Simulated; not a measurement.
The reference is SnO (space group Cmce, No. 64; a = 4.509 Å, b = 5.163 Å, c = 12.144 Å; not the common tetragonal phase). Axes: x, y, z lie along a, b, c of the conventional cell.

Now apply this change: the symmetric strain tensor [-0.0041 -0.0043 -0.0009; -0.0043 0.0140 -0.0217; -0.0009 -0.0217 -0.0204], atoms relaxed at fixed cell.

Levels (PAW): r2SCAN+rVV10 (500 eV, no spin-orbit coupling); HSE06 (420 eV, spin-orbit coupling left out).

The geometry is relaxed with r2SCAN+rVV10.

- r2SCAN+rVV10 lowest conduction level above the VBM at special points = T 1.89 eV; R 2.10 eV; V 2.17 eV; Γ 3.34 eV

How does going to HSE06 change the lowest conduction level above the VBM at special points?

The lowest conduction level above the VBM at special points goes from T 1.89 eV; R 2.10 eV; V 2.17 eV; Γ 3.34 eV to T 2.36 eV; R 2.57 eV; V 2.63 eV; Γ 3.84 eV.

Single points use the geometry relaxed with r2SCAN+rVV10. HSE06 gaps are upper bounds (no full band path). The levels and masses belong to the bands next to the band gap. Whether these cells are dynamically stable was not tested. k-point labels follow each cell's own Brillouin zone.
